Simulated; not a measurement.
Surface: Si(100) 2x1 dimer surface, one row of 4 dimers, 5 layers, bottom layer H-capped and fixed, every top atom capped by H; cell 7.7 x 15.3 Å; the two H of one dimer replaced by OH; Ga bridges one of these O and the periodic image of the other, across the trench between dimer rows, so that Ga and the dimers form an endless chain in this small cell; about 5 Å thick over the host's atoms, 24 atoms held; the lower dihydride is canted and the layers over it are shifted sideways by a few tenths of an Å, alike in all states. These are PBE-D3(BJ) (plane waves to 420 eV, PAW) values and carry that method's errors. Sampling: 2x1x1 k points. The slab states were run without spin polarisation. A denser k mesh leaves the barrier and reaction energy of this step practically unchanged; a thicker slab or a larger cell can move such energies by a tenth of an eV or more. Barriers come from a climbing-image nudged elastic band between relaxed ends, or a saddle search from its top (force threshold 0.05 eV/Å), without zero-point or thermal terms. The program's default check of the saddle order raised no doubt, which doesn't prove first order. The ends were relaxed from one prepared geometry each.

Elementary step: H2O attacks the fragment of TMG (twice exchanged) and alkane forms. It starts from the surface left by an earlier step (the surface fragment of TMG exchanges a second ligand with a neighbouring O-H group), after CH4 has left. Bonds to break: Ga(a0)-C(a5), O(c0)-H(c1). Bonds to form or keep: Ga(a0)-O(c0), C(a5)-H(c1).

Relaxed start, atoms near the reaction:

```csv
atom,x (Å),y (Å),z (Å)
H(30),8.805,4.499,8.994
H(31),4.610,4.470,9.004
Si(32),9.260,8.304,7.688
Si(34),4.160,8.311,7.704
H(60),8.806,12.126,9.003
H(61),4.613,12.121,9.001
O(62),5.059,8.287,9.087
O(64),8.331,8.208,9.057
Ga(a0),6.692,8.656,9.830
C(a5),6.746,10.063,11.181
H(a6),5.852,10.023,11.814
H(a7),7.649,9.980,11.796
H(a8),6.765,11.033,10.669
O(c0),6.964,6.713,10.752
H(c1),7.252,6.738,11.680
H(c2),7.777,6.527,10.228
```

### Question
Predict the barrier and the reaction energy of this step.

### Answer
Barrier 1.30 eV forward and 1.23 eV back, reaction energy +0.07 eV.

### Question
How long are the bonds that change, at the top of the path?

### Answer
| pair | start (Å) | top (Å) | end (Å) |
|---|---|---|---|
| Ga(a0)-C(a5) | 1.95 | 2.18 | 3.08 |
| Ga(a0)-O(c0) | 2.17 | 1.96 | 1.79 |
| C(a5)-H(c1) | 3.40 | 1.41 | 1.10 |
| O(c0)-H(c1) | 0.97 | 1.29 | 2.97 |

Here TMG is trimethylgallium.
